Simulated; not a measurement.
```
CELL_PARAMETERS angstrom
      9.96554     0.01918    -0.00018
      0.01919     9.95838    -0.00736
     -0.00018    -0.00735     9.95476
ATOMIC_POSITIONS crystal
  In 0.75708 0.25758 0.24512
  In 0.25507 0.75692 0.74210
  In 0.24345 0.24231 0.24302
  Ga 0.74530 0.74020 0.74466
  In 0.24112 0.76090 0.26020
  Ga 0.74249 0.25746 0.75229
  In 0.25749 0.24528 0.75586
  In 0.75992 0.73871 0.25925
  In 0.99765 0.25029 0.46678
  In 0.50118 0.74975 0.96391
  Ga 0.03076 0.50151 0.25303
  In 0.53721 0.99974 0.74985
  Ga 0.47299 0.50021 0.74969
  Ga 0.96957 0.99892 0.25221
  Ga 0.24740 0.03105 0.49843
  Ga 0.74417 0.53305 0.99225
  Ga 0.74636 0.46707 0.50610
  Ga 0.24927 0.96869 0.00104
  In 0.99753 0.74907 0.03416
  In 0.50083 0.25037 0.53500
  In 0.03156 0.99799 0.74801
  In 0.53631 0.50050 0.24966
  In 0.25317 0.46876 0.00207
  In 0.75440 0.96049 0.50358
  In 0.46528 0.99956 0.24995
  In 0.95682 0.50214 0.74713
  In 0.75183 0.03438 0.99902
  In 0.25059 0.53654 0.49972
  Ga 0.50492 0.25388 0.02922
  Ga 0.99844 0.74850 0.53406
  Ga 0.50462 0.74651 0.47038
  In 0.99600 0.25425 0.96478
  O  0.35128 0.61171 0.87708
  O  0.84861 0.10981 0.38045
  O  0.09880 0.35609 0.12407
  O  0.61244 0.83164 0.61758
  O  0.90085 0.14665 0.12167
  O  0.40423 0.65515 0.61484
  O  0.61099 0.16688 0.88291
  O  0.09334 0.65138 0.38409
  O  0.40537 0.34698 0.88499
  O  0.90617 0.84506 0.38837
  O  0.11645 0.09447 0.34888
  O  0.61859 0.60477 0.83666
  O  0.88401 0.40599 0.35145
  O  0.37830 0.90082 0.85368
  O  0.35120 0.39084 0.62177
  O  0.84783 0.88601 0.12516
  O  0.11775 0.15341 0.61382
  O  0.62213 0.65085 0.11005
  O  0.38999 0.37888 0.15224
  O  0.88324 0.86619 0.66209
  O  0.62125 0.34897 0.38954
  O  0.11749 0.84623 0.88722
  O  0.87046 0.34086 0.61732
  O  0.38048 0.84700 0.11503
  O  0.38131 0.15343 0.38460
  O  0.87014 0.65776 0.88326
  O  0.61148 0.12157 0.14998
  O  0.10790 0.62192 0.65039
  O  0.38810 0.62203 0.34768
  O  0.87483 0.12148 0.83298
  O  0.61315 0.87739 0.35055
  O  0.11682 0.39234 0.84329
  O  0.15262 0.38597 0.38419
  O  0.66499 0.87584 0.88135
  O  0.14879 0.88472 0.59397
  O  0.65495 0.38554 0.09538
  O  0.11534 0.90716 0.15174
  O  0.61812 0.39485 0.66130
  O  0.88551 0.59251 0.14973
  O  0.37825 0.09861 0.64449
  O  0.34646 0.11577 0.09275
  O  0.83513 0.61579 0.60371
  O  0.34821 0.88543 0.40766
  O  0.82993 0.38649 0.88766
  O  0.15551 0.11128 0.89694
  O  0.65266 0.61312 0.40446
  O  0.15368 0.61749 0.12076
  O  0.66413 0.12229 0.61771
```

The mixing enthalpy is taken against the end members in the bixbyite type (which need not be the stable form of Ga2O3), relaxed in the same cell and mesh.

The numbers are results of PBE (plane waves to 420 eV, PAW), not measurements. No spin–orbit coupling; PBE gaps are too small against experiment. Its k-point mesh 2×2×2 shifted by 0.5, 0.5, 0.5, Fermi–Dirac width 0.01 eV.

Problem. Give the composition and order of this alloy cell, and its volume, bond lengths, mixing enthalpy and gap.

Solution. A 80-atom cell of (In,Ga)2O3 started in the bixbyite structure, site fractions In 0.625, Ga 0.375, short-range order -0.47 among the nearest mixed sites (0 is random, a negative value favours unlike neighbours), space group P1 at the end.
volume per atom: 12.35 Å³
In–O bonds: 2.199 Å on average, from 2.121 to 2.288 (120)
Ga–O bonds: 2.064 Å on average, from 1.968 to 2.213 (72)
mixing enthalpy per site of the mixed sublattice: 83 meV
departure of the mean lattice parameter from Vegard's line: under 0.15 %, inside the noise of the relaxations
PBE gap over the mesh and listed points off it: 1.12 eV
